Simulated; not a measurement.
Unnamed-code run on KNbO3 (Pm-3m, 5 atoms in the cell): self-consistent single point.

Level of theory: HSE06, PAW files made with PBE (plane waves; the unnamed code).

```
CELL_PARAMETERS angstrom
      4.00178     0.00000     0.00000
      0.00000     4.00178     0.00000
      0.00000     0.00000     4.00178
ATOMIC_POSITIONS crystal
  K  0.00000 0.00000 0.00000
  Nb 0.50000 0.50000 0.50000
  O  0.00000 0.50000 0.50000
  O  0.50000 0.00000 0.50000
  O  0.50000 0.50000 0.00000
```

Reference input (self-consistent single point, DFT, HSE06, plane waves, PAW files made with PBE): basis.ecutwfc = 420 eV; kpoints.mp_grid.grid = 6 6 6; kpoints.mp_grid.shift = 0.5 0.5 0.5; hamiltonian.xc = hse06; hamiltonian.pseudopotentials = {kind: paw} (the program's default PAW files); scf.occupations.method = fermi_dirac; scf.occupations.width = 0.02 eV. This run's input differs from it in these lines:

Unnamed-code input:
```diff
@@ -15,3 +15,3 @@
 kpoints:
-  mp_grid: { grid: [6, 6, 6], shift: [0.5, 0.5, 0.5] }
+  mp_grid: { grid: [8, 8, 8], shift: [0.5, 0.5, 0.5] }
 hamiltonian:
```

The program printed (abridged):

```
   [... inner SCF lines left out ...]
SCF 1 stopped early in 6 iterations: F = -7797.560897 eV  dr2 = 4.56e-6
Functional: x = pbe(κ = 0.804, μ = 0.2195149727645171) + 0.25 (exact − pbe) at short range (hse, ω = 0.20786987370883472 Å⁻¹), c = pbe(β = 0.06672455060314922); HSE06 as pw.x's `hse` composes it (authors' and Libxc's form: `xc: wpbeh`)
Exchange kernel: α = 0.2500, screened, ω = 0.2079 Å⁻¹, Wigner–Seitz truncation, v(0) = 1046.9316 eV·Å³, q-mesh 8×8×8, nearest image of the exchange supercell L = 32.01 Å, pair-density grid 20×20×20, without the augmentation charges, whose exchange [...]
SCF 2 stopped early in 6 iterations: F = -7799.860656 eV  dr2 = 1.64e-5
hybrid outer 1: dexx = +2.245e-2 eV, tail = 7.18e-5 eV
Exchange kernel: α = 0.2500, screened, ω = 0.2079 Å⁻¹, Wigner–Seitz truncation, v(0) = 1046.9316 eV·Å³, q-mesh 8×8×8, nearest image of the exchange supercell L = 32.01 Å, pair-density grid 20×20×20, without the augmentation charges, whose exchange [...]
SCF 3 converged in 4 iterations: F = -7799.860481 eV  dr2 = 7.06e-9
hybrid outer 2: dexx = +1.813e-6 eV, tail = 3.39e-8 eV, Δε = 2.54e-3 eV (about 6.32e-5 eV left of the loop's levels)
hybrid SCF converged: 2 outer / 10 inner (+6 warm-up), last move |dexx| = 1.81e-6 eV, tail = 3.39e-8 eV
Stability not checked (fock_operator)
Free energy (F): -7799.860481 eV
Frozen-core exchange: fock
Internal energy: -7799.860481 eV  (E = F + TS)
E sigma→0 (E₀):  -7799.860481 eV
Fermi energy:    8.827018 eV
--- Forces (eV/Å), atoms counted from 1 ---
  atom   1  K     -0.00000000     0.00000000    -0.00000000
   [... zero for the other atoms too ...]
--- Stress (GPa, compression-positive) ---
       -3.001780      -0.000000      -0.000000
        0.000000      -3.001780       0.000000
        0.000000       0.000000      -3.001780
  P = ⅓ Tr σ = -3.0018 GPa (-30.018 kbar)
  The stress holds the Pulay correction. Without it, at fixed plane waves, as pw.x and ABINIT print it: P = -3.2081 GPa
```

The run converged, with 16 iterations in all over 3 SCF loops. 

The starting cell comes from a database of computed structures (which also holds hypothetical and non-ambient phases and stackings), without a prior relaxation at this level. Its lattice was rescaled by a random factor within 2.5 % of one. With a pressure of about -3 GPa the cell is away from its equilibrium volume at this level. The unnamed code's pressure includes its estimate of the finite-basis (Pulay) stress.

Cubic KNbO3 is the high-temperature phase; at low temperature the crystal is rhombohedral and ferroelectric. The forces vanish here by symmetry, which doesn't make this structure a minimum of the energy. The crystal is an insulator, and the printed Fermi energy is only a level inside the gap, whose place depends on the k-mesh.

Cost on one core of a shared machine: roughly 2 min.
